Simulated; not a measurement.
Start of a relaxation of (CdTe)5/(HgSe)4 zinc blende (111) superlattice on CdTe:

```
CELL_PARAMETERS angstrom
      4.68105     0.00000     0.00000
     -2.34052     4.05391     0.00000
      0.00000     0.00000    33.06370
ATOMIC_POSITIONS crystal
  Cd 0.00000 0.00000 0.00000
  Te 0.00000 0.00000 0.08670
  Cd 0.33333 0.66667 0.11560
  Te 0.33333 0.66667 0.20229
  Cd 0.66667 0.33333 0.23119
  Te 0.66667 0.33333 0.31789
  Cd 0.00000 0.00000 0.34679
  Te 0.00000 0.00000 0.43349
  Cd 0.33333 0.66667 0.46239
  Te 0.33333 0.66667 0.54909
  Hg 0.66667 0.33333 0.57672
  Se 0.66667 0.33333 0.65585
  Hg 0.00000 0.00000 0.68223
  Se 0.00000 0.00000 0.76135
  Hg 0.33333 0.66667 0.78773
  Se 0.33333 0.66667 0.86686
  Hg 0.66667 0.33333 0.89323
  Se 0.66667 0.33333 0.97236
```

All values below come from PBE (plane waves to 420 eV, PAW). Scalar-relativistic, without spin–orbit coupling. Its k-point mesh 9×9×1, Fermi–Dirac width 0.01 eV.

Held fixed: cell quantities a, b, angles; free forces relaxed under 0.02 eV/Å.

Question: What does it relax into, and how much energy is released?

Answer: The energy falls by 0.141 eV, and the end has space group P3m1, which the start had and the run cannot lower.

```
CELL_PARAMETERS angstrom
      4.68105     0.00000     0.00000
     -2.34052     4.05391     0.00000
      0.00000     0.00000    32.95219
ATOMIC_POSITIONS crystal
  Cd 0.00000 0.00000 0.99743
  Te 0.00000 0.00000 0.08458
  Cd 0.33333 0.66667 0.11352
  Te 0.33333 0.66667 0.20043
  Cd 0.66667 0.33333 0.22941
  Te 0.66667 0.33333 0.31633
  Cd 0.00000 0.00000 0.34534
  Te 0.00000 0.00000 0.43226
  Cd 0.33333 0.66667 0.46131
  Te 0.33333 0.66667 0.54816
  Hg 0.66667 0.33333 0.57776
  Se 0.66667 0.33333 0.65984
  Hg 0.00000 0.00000 0.68271
  Se 0.00000 0.00000 0.76512
  Hg 0.33333 0.66667 0.78786
  Se 0.33333 0.66667 0.87039
  Hg 0.66667 0.33333 0.89325
  Se 0.66667 0.33333 0.97606
```
